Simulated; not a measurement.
Native point defects in Al3Sc (Pm-3m), Al-rich limit (Δμ(Al) = 0.00 eV, Δμ(Sc) = -1.81 eV), neutral cells.

These are PBE, PAW (plane waves to 420 eV) values and carry that method's errors. Set-up: 32-site cell; 5×5×5 Γ-centred k-points; energies good to tenths of an eV; the relaxation kept the symmetry of the starting site.

```
defect             charge  E_f (eV)
-----------------  ------  --------
Sc interstitial         0      4.94
Al interstitial         0      2.66
Sc vacancy              0      0.56
Al vacancy              0      1.43
Al on the Sc site       0      0.73
```

In order: Sc vacancy: 0.56 eV; Al on the Sc site: 0.73 eV; Al vacancy: 1.43 eV; Al interstitial: 2.66 eV; Sc interstitial: 4.94 eV. Not listed: Sc on the Al site. The cheapest of those listed is Sc vacancy, though the next lies within the error of the cell.
